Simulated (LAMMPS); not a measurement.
Molecular dynamics of Fe (bcc), a cell 113 Å long along the (001) normal (6318 atoms) with 49 % of it melted and the whole then held at 1270 K and zero normal pressure.

Computed with classical MD, pair style meam, file AlSiMgCuFe.meam (LAMMPS).

```csv
t (ps),crystalline share
0.000,0.511
2.000,0.568
4.000,0.624
6.000,0.660
8.000,0.701
10.00,0.749
12.00,0.798
14.00,0.833
16.00,0.896
```

Problem. From these data, give the interface speed (growth positive), the direction.

Solution. The speed of each of the two interfaces is the slope of the share times half the cell length. interface speed (growth positive): 129 ± 6 m/s; direction: the crystal grows.

Caution: in nature this polymorph isn't the stable one over the whole range of temperature at this pressure, and short runs keep a crystal in its starting form.
